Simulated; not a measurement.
Band offset of GaN/ZnO (10-10) on ZnO by the potential line-up, from a (10-10) superlattice of 4 layers of GaN and 4 of ZnO (both in the wurtzite type), in-plane lattice that of ZnO; the cell holds Ga8N8Zn8O8. Offsets are the edge of ZnO less that of GaN.

Levels used, each named beside its values: PBE (plane waves to 420 eV, PAW); r2SCAN (plane waves to 500 eV, PAW); HSE06 (plane waves to 420 eV, PAW); HSE06 with spin-orbit coupling (plane waves to 420 eV, PAW). Geometries and values that name no level are of the first. Values not marked SOC have no spin–orbit coupling; PBE gaps are too small against experiment. Its k-point mesh 7×5×1, Fermi–Dirac width 0.01 eV. HSE06 ran on meshes of its own (5×3×1, 6×4×4, 5×3×3); its edges and gaps are taken over the mesh and over extra points off it, mostly where PBE has its edges.

```
quantity (eV)                                          GaN    ZnO
---------------------------------------------------  -----  -----
valence edge over the bulk's mean potential (HSE06)  3.211  1.813
conduction edge over the same (HSE06)                5.908  4.239
```

In the superlattice the mean electrostatic potential energy in ZnO lies +0.489 eV against that in GaN (PBE).

Q: Work out the offsets and the type of alignment.

A: Valence: 1.813 − (3.211) + (+0.489) = -0.91 eV. Conduction: 4.239 − (5.908) + (+0.489) = -1.18 eV. The junction is type II (staggered).
